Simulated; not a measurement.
P3N5 (C2/c, No. 15; cell taken from a computed entry), treated with PBEsol (plane waves, PAW).

Settings: plane-wave cutoff 500 eV, 10×10×6 k mesh (along the axes of the cell as run), gaussian smearing 0.02 eV, scalar-relativistic PAW data made under PBE.

Computed at the level's own relaxed cell.

Task: Give the computed equilibrium volume per atom and band gap.

Result: 
- equilibrium volume per atom = 12.42 Å³/atom
- band gap = 3.53 eV (on the SCF k mesh)

Measured, for comparison: band gap 5.87 ± 0.2 eV (temperature not stated, no zero-point or thermal correction, soft X-ray emission and absorption; as tabulated in Tolhurst et al. (2016), doi:10.1002/chem.201601149). Computed (rounded) less measured: band gap -2.34 eV.

Note: the relaxation could not lower the start's symmetry, so the cell can be a saddle point above a distorted one.

Static lattice: no zero-point or thermal effects.
